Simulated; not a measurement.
# A computed series for WSe2: response to strain

The parent structure is WSe2 (space group P6_3/mmc, No. 194; layered, stacked along the Cartesian z axis).

```
CELL_PARAMETERS angstrom
      3.23049     0.00000     0.00000
     -1.61525     2.79769     0.00000
      0.00000     0.00000    12.41108
ATOMIC_POSITIONS crystal
  W  0.66667 0.33333 0.75000
  W  0.33333 0.66667 0.25000
  Se 0.66667 0.33333 0.38545
  Se 0.33333 0.66667 0.88545
  Se 0.33333 0.66667 0.61455
  Se 0.66667 0.33333 0.11455
```

Cartesian axes are those of the cell as printed.

Strains are applied to the cell and any free atomic positions relax; under biaxial strain the out-of-plane vector relaxes too.

Level of theory: Kohn–Sham DFT with the PBEsol-D3(BJ) functional, run with PAW and 420 eV plane waves, spin-orbit coupling left out.

Candidates:
(a) biaxial strain +0.60 %, plane normal [001], relaxed out of plane
(b) biaxial strain +3.00 %, plane normal [001], relaxed out of plane
(c) biaxial strain +1.20 %, plane normal [001], relaxed out of plane

**Question.** Order them by out-of-plane strain, lowest first.

**Answer.** (b) biaxial strain +3.00 %, plane normal [001], relaxed out of plane (-1.16 %), (c) biaxial strain +1.20 %, plane normal [001], relaxed out of plane (-0.48 %), (a) biaxial strain +0.60 %, plane normal [001], relaxed out of plane (-0.24 %)

No phonon test of stability was made.
